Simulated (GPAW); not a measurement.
Several settings converged on Hf (P-3m1, 2 atoms in the cell)

```xyz
2
Lattice="1.6030 -2.7764 0.0000 1.6030 2.7764 0.0000 0.0000 0.0000 5.0752" Properties=species:S:1:pos:R:3 pbc="T T T"
Hf     1.6030     0.9255     1.3188
Hf     1.6030    -0.9255     3.8064
```

Base method: PBE, real-space grid, GPAW PAW datasets PBE (gpaw-data 1.0.1) run with GPAW.

Base settings: mode = fd; h = 0.2 Å; xc = PBE; kpts = 6 6 3; mesh shift (steps) = 0 0 0; occupations.name = fermi-dirac; occupations.width = 0.1 eV; nbands = -10; symmetry.symmorphic = false; symmetry.tolerance = 0.0005.

Core times come from one kind of shared machine, to one figure; runs under 30 s give none.

**Shifted k-point meshes**

In this ladder: kpts_shift = 0.5 0.5 0.5.

Only quantities that move along the ladder and can be compared are tabulated.

```csv
kpts,free energy less the last step's (meV/atom),largest difference of a force vector from the last step's (eV/Å)
2 2 1,575.96,0.167
3 3 2,-35.44,0.002
4 4 3,-5.66,0.024
6 6 3,-6.86,0.009
9 9 5,0.00,0.000
```

Coarsest kpts that holds the forces within 0.02 eV/Å of the last step, with all finer ones: 6 6 3; the step before is off by 0.024 eV/Å.

Coarsest kpts that holds the free energy within 5 meV/atom: not settled: the last two steps still differ by 6.9 meV/atom, over half the tolerance, so the ladder does not show it.

**The k-point mesh at a smearing width of 0.05 eV**

In this ladder: occupations.width = 0.05 eV.

Only quantities that move along the ladder and can be compared are tabulated.

```csv
kpts,free energy less the last step's (meV/atom),largest difference of a force vector from the last step's (eV/Å),core time / last (rough)
4 4 3,22.78,0.012,–
6 6 4,12.14,0.048,0.1
9 9 5,-1.39,0.008,0.2
11 11 6,0.44,0.005,0.3
16 16 9,0.00,0.000,1
```

Coarsest kpts that holds the free energy within 2 meV/atom of the last step, with all finer ones: 9 9 5, at about 0.2 of the last step's time; the step before is off by 12 meV/atom.

Coarsest kpts that holds the forces within 0.02 eV/Å of the last step, with all finer ones: 9 9 5, at about 0.2 of the last step's time; the step before is off by 0.048 eV/Å.

**The mesh under tetrahedron occupations**

In this ladder: occupations.name = improved-tetrahedron-method; occupations.width = default.

Only quantities that move along the ladder and can be compared are tabulated.

```csv
kpts,free energy less the last step's (meV/atom),largest difference of a force vector from the last step's (eV/Å),core time / last (rough)
5 5 3,-3.88,0.024,–
8 8 4,-2.51,0.001,0.1
12 12 7,0.42,0.006,0.8
14 14 8,0.00,0.000,1
```

Coarsest kpts that holds the forces within 0.02 eV/Å of the last step, with all finer ones: 8 8 4, at about 0.1 of the last step's time; the step before is off by 0.024 eV/Å.

Coarsest kpts that holds the free energy within 1 meV/atom of the last step, with all finer ones: 12 12 7; the step before is off by 2.5 meV/atom.

On the base run: the starting cell has typed, rounded lattice constants, without a prior relaxation at this level. Its lattice was rescaled by up to half a per cent. One atom was moved a little off its site on purpose. Without a gap this mesh is coarse (it stands for a supercell whose shortest vector is 15 Å).
